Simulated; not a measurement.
Base system: CdO in the rock salt structure (space group Fm-3m, No. 225; a = 4.690 Å).

It is then changed as follows: a hydrostatic pressure of 30 GPa.

Levels (PAW): PBEsol (420 eV, without spin-orbit coupling); r2SCAN (500 eV, scalar-relativistic without spin-orbit coupling).

The geometry is relaxed with PBEsol.

- PBEsol pressure: 30.0 GPa
- PBEsol band gap: zero
- PBEsol gap character: absent

Q: What does r2SCAN give at this geometry for the pressure, electron mass, band gap and gap character?

A: The pressure increases by 3.4 GPa, from 30.0 GPa to 33.4 GPa; the electron mass is 0.19 mₑ (at Γ); the band gap goes from zero to 0.44 eV; the gap character changes from absent to indirect, L → Γ.

Single points use the geometry relaxed with PBEsol. Their cutoffs differ, which shifts pressures a little. A case with no gap was solved on a k-mesh chosen for an insulator, which is coarse for it. Load acts through the strain it causes; cell and atoms are relaxed under it. Masses are band curvatures over ±0.01 Å⁻¹ around the edge. Stability against distortions was not tested. Competing high-pressure phases were not computed. All final runs are without spin polarisation. A zero or small gap of CdO can be the functional's error rather than a property of the material.
